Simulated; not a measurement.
Cost and result by functional for the surface energy of the (311) surface of bcc V in its 1x1 cell, outermost plane spacing 0.45 Å in the ideal cut, in the program (plane waves, PAW). Single points on the PBE structure, on one kind of machine; costs are rough ratios of the slab run's core time (references not counted) to the cheapest single point. r2SCAN's cost holds its higher cutoff (500 against 420 eV). Differences are taken against r2SCAN for comparison alone: no measured value is at hand, so the table doesn't rank accuracy.

Slab: 24 atoms, 10.4 Å thick at the start (thin: gaps and levels are the slab's own); k 9x6x1, smearing 0.1 eV, dipole-corrected; all atoms relaxed; held to the part of the start's symmetry that mesh and held atoms allow; no spin, no spin-orbit, no U. These notes are the PBE run's.

```
functional                     relative cost  surface energy (J/m²)  less r2SCAN (J/m²)
-----------------------------  -------------  ---------------------  ------------------
PBEsol                                     1                   2.94                0.04
RPBE                                       1                   2.50               -0.39
LDA                                        1                   3.02                0.12
r2SCAN                                     2                   2.89                0.00
PBE (the relaxed run's value)              –                   2.68               -0.21
```

The values span 0.51 J/m², while the single points' costs differ by a factor of roughly 2. Differences are of unrounded values.

The program is a code for electronic structure.
